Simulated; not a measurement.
The reference is GaN in the wurtzite structure (space group P6_3mc, No. 186; a = 3.183 Å, c = 5.184 Å).

The other end (x = 1) is BN in the wurtzite structure (space group P6_3mc, No. 186): 5.90 Å³/atom, gap 5.75 eV.

Computed with DFT with r2SCAN, PAW potentials and a 500 eV plane-wave cutoff, no spin-orbit coupling.

Before the change:

- Volume per atom: 11.37 Å³

Now apply this change: B replaces 75.0 % of the Ga, ordered in a cell of 8 atoms (starting symmetry Pm) and fully relaxed.

Tabulated Pauling electronegativity and covalent radius: Ga 1.81, 1.22 Å; B 2.04, 0.84 Å.

Starting cell:

```
CELL_PARAMETERS angstrom
     -2.74150     0.00000     0.00000
      0.00000     0.00000    -4.46447
      0.00000    -4.74842     0.00000
ATOMIC_POSITIONS crystal
  B  0.50000 0.99901 0.83333
  B  0.00000 0.99901 0.33333
  Ga 0.00000 0.49901 0.66667
  B  0.50000 0.49901 0.16667
  N  0.50000 0.37579 0.83333
  N  0.00000 0.37579 0.33333
  N  0.00000 0.87579 0.66667
  N  0.50000 0.87579 0.16667
```

### Question
Predict the new mixing energy.

### Answer
The mixing energy is +0.298 eV/atom.

### Question
What does the calculation give for the volume per atom after the change?

### Answer
The volume per atom decreases by 4.20 Å³, from 11.37 Å³ to 7.17 Å³.

These are small ordered cells, not random alloys; other orderings at the same x differ. No phonon test of stability was made.
